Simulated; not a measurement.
The reference is C in the diamond structure (space group Fd-3m, No. 227; a = 3.572 Å). Axes: x, y, z lie along the cube axes.

(Cell as relaxed with PBE.)

Levels (PAW, earlier PAW set): PBE (420 eV, scalar-relativistic without spin-orbit coupling); r2SCAN (500 eV, no SOC).

Each level relaxes its own structure.

| base | PBE | r2SCAN |
|---|---|---|
| volume per atom | 5.70 Å³ | 5.64 Å³ |
| lattice parameter a | 3.572 Å | 3.560 Å |
| band gap | 4.13 eV | 4.36 eV |

The change: a free-standing slab of 6 layers (12 atoms, 2 a layer) is cut normal to [110], with 15 Å of vacuum and the in-plane cell held at bulk.

```tsv
quantity	PBE	r2SCAN
excess energy per area of both faces (slab less bulk energy over the cell's area: twice a surface energy) (uncertain by up to 0.2 J/m²)	10.3 J/m²	11.2 J/m²
shortest interatomic distance	1.433 Å	1.429 Å
band gap	zero	zero
```

PBE's excess energy per area of both faces lies 0.9 J/m² below r2SCAN's; PBE's shortest interatomic distance lies 0.004 Å above r2SCAN's (0.3 %); the two agree on the band gap. Neither level is exact; r2SCAN is the comparison here, not a measurement.

Slab and bulk use different k-meshes, which limits the precision of the excess energy. The slab was run without spin polarisation, in the smallest surface cell, and kept its starting symmetry (Pmna), so magnetic order or a reconstruction that might open a gap was not tried. No phonon test of stability was made.
